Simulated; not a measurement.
## What uniaxial strain ε_zz = −1.50 % does to HfO2

Base system: HfO2 in the fluorite structure (space group Fm-3m, No. 225; a = 5.098 Å). Axes: x, y, z lie along the cube axes.

One thing is altered: uniaxial strain ε_zz = −1.50 %, all other strain components held at zero; the atoms relax in the strained cell.

Computed with PBE, PAW, 420 eV (no spin-orbit coupling). k-mesh 11×11×11 (Γ-centred); smearing 0.05 eV (Fermi–Dirac).

```csv
quantity,base,changed,shift
shortest interatomic distance,2.207 Å,2.196 Å,-0.011 Å
energy relative to the base (free energy F),0 meV/atom,+4.3 meV/atom,+4.3 meV/atom
"pressure (mean of the normal stresses, compression positive)",0.0 kbar,38.5 kbar,+38.44 kbar
band gap,3.75 eV,3.67 eV,-0.08 eV
gap character,–,direct at M,–
electron mass,"1.2 mₑ along k, 0.74 mₑ across (at X)","1.2 mₑ along k, 0.73 mₑ across (at X)",–
hole mass,–,"0.29 mₑ along k, 2.9 mₑ across (at X)",–
"stress (xx, yy, zz, yz, xz, xy; compression positive)",–,"(1.54, 1.54, 8.46, 0.00, 0.00, 0.00) GPa",–
```

Final structure:

```xyz
3
Lattice="0.0000 2.5488 2.5105 2.5488 0.0000 2.5105 2.5488 2.5488 0.0000" Properties=species:S:1:pos:R:3 pbc="T T T"
Hf     0.0000     0.0000     0.0000
O      1.2744     1.2744     1.2553
O      3.8232     3.8232     3.7658
```

Spin-orbit coupling, missing from the scalar runs, can matter with Hf. Masses are band curvatures over ±0.01 Å⁻¹ around the edge. Along k means along the line from Γ to the band edge. No phonon test of stability was made. This is not the structure that HfO2 has at room temperature and ambient pressure. k-point labels follow each cell's own Brillouin zone.
